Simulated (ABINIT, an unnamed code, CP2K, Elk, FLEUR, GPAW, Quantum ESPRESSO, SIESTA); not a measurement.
# Code comparison for CdSe (F-43m, 2 atoms in the cell)

Self-consistent single point.

```
CELL_PARAMETERS angstrom
      0.00000     3.02500     3.02500
      3.02500     0.00000     3.02500
      3.02500     3.02500     0.00000
ATOMIC_POSITIONS crystal
  Cd 0.00000 0.00000 0.00000
  Se 0.25000 0.25000 0.25000
```

Shared settings, as the unnamed code writes them: kpoints.mp_grid.grid = 9 9 9; scf.occupations.method = fermi_dirac; scf.occupations.width = 0.05 eV. Potentials and cutoffs stand in the table.

```
code                                                                                                                                      model  pressure (GPa)  gap on the mesh (eV)           cutoff
----------------  -----------------------------------------------------------------------------------------------------------------------------  --------------  --------------------  ---------------
Quantum ESPRESSO                                                                            PBEsol, SSSP 1.1.2 precision (PBE) pseudopotentials            0.73                 0.483            55 Ry
CP2K                                                                 PBEsol, GPW, DZVP-MOLOPT-SR-GTH basis, GTH-PBE potentials (GTH_POTENTIALS)            2.33                 0.482      grid 500 Ry
Elk                                           PBEsol, all-electron FP-LAPW, Elk's shipped species files, APW+lo basis with extra local orbitals               –                 0.494         rgkmax 8
FLEUR                                                                           PBEsol, all-electron FLAPW (FLEUR), scalar-relativistic valence               –                 0.526  Kmax 4.3 1/bohr
GPAW                                                                                      PBEsol, GPAW PAW datasets PBEsol (made by gpaw-setup)            0.66                 0.506           600 eV
ABINIT                                                                                       PBEsol, PAW (JTH v2.0 PBE PAW, files made for PBE)            0.89                 0.502            20 Ha
unnamed                                                                                                 PBEsol, default PAW files made with PBE            0.82                 0.512          default
SIESTA            GGA PBEsol, numerical atomic orbitals DZP, PseudoDojo PBEsol standard norm-conserving potentials (rewritten from UPF to PSML)           -0.04                 0.744      grid 350 Ry
```

A dash marks a value that a program does not give, or that is left out as unsure.

Gaps are read on the mesh.

The spread over the programs that give each value: pressure within 2.37 GPa; gap on the mesh within 0.262 eV.

CP2K and SIESTA use small atom-centred bases, whose incompleteness enters pressures, forces and empty levels differently from a plane-wave cutoff. Elk and FLEUR treat all electrons, but the usual bases taken here (sphere radii, linearisation, local orbitals, empty states) were not tested for convergence, so the values are no reference for the others. The unnamed code's pressure is given at a fixed set of plane waves, as the other plane-wave codes print theirs. In the pressure, CP2K (by 1.56) lies more than 1 GPa from the median of the plane-wave programs. In the gap, SIESTA (by 0.240) lies more than 0.12 eV from the median of the plane-wave programs.

The starting cell has typed, rounded lattice constants, without a prior relaxation at this level.

Keys are those of the unnamed code.
